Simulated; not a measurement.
An H-capped diamond nanowire along [111], 38 atoms a period besides the caps, relaxed period 6.291 Å, atoms relaxed at each strain.

| strain | energy (meV a period) | axial force (nN) |
|---|---|---|
| -0.015 | +147.5 | -5.09 |
| +0.015 | +136.5 | +4.56 |

The numbers are results of PBE (plane waves to 420 eV, PAW), not measurements. Mesh 1×1×6. No spin polarisation. One-dimensional cell, images about 11 Å apart. An idealised model, cut from the bulk lattice. Symmetry and one short period hold its shape; lower forms weren't sought. Buckling under compression is shut out by symmetry and the short period. Energies are free energies at a Fermi–Dirac width of 0.02 eV, from the unstrained cell.

Largest distance between nuclei across the axis 7.9 Å.

Question: Work out the axial stiffness dF/dε in two ways, and what it means for a modulus.

Answer: From the forces: (+4.56 − (-5.09))/0.030 = 322 nN. From the energies: (E₊ + E₋)/(ε² c) = 0.2840 eV/(0.015² × 6.291 Å) = 200.6 eV/Å = 321 nN. The two agree to within 1 %. A modulus needs an area, which is a convention at this size: a disc as wide as the nuclei (7.9 Å) gives 657 GPa, one 2.5 Å wider 379 GPa.
